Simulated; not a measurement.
Si on the 1x1 (0001) surface of hcp Ru, one in a 1x1 cell, energies for each (6.4 Å²). The slab has four Ru layers, the lower two held fixed. Energies are per Si atom against bulk silicon, not a free atom, without zero-point or thermal terms; each row is named by its start.

These are PBE (plane waves to 420 eV, PAW) values and carry that method's errors.

Which site binds most strongly?
(A) hollow Ru-Ru-Ru over Ru at depth 2.1 Å
(B) hollow Ru-Ru-Ru
(C) top Ru

A, hollow Ru-Ru-Ru over Ru at depth 2.1 Å. Adsorption energies: hollow Ru-Ru-Ru over Ru at depth 2.1 Å -0.74 eV; hollow Ru-Ru-Ru -0.71 eV; top Ru -0.15 eV. The two hollows are nearly tied, so their order could change with a thicker slab.
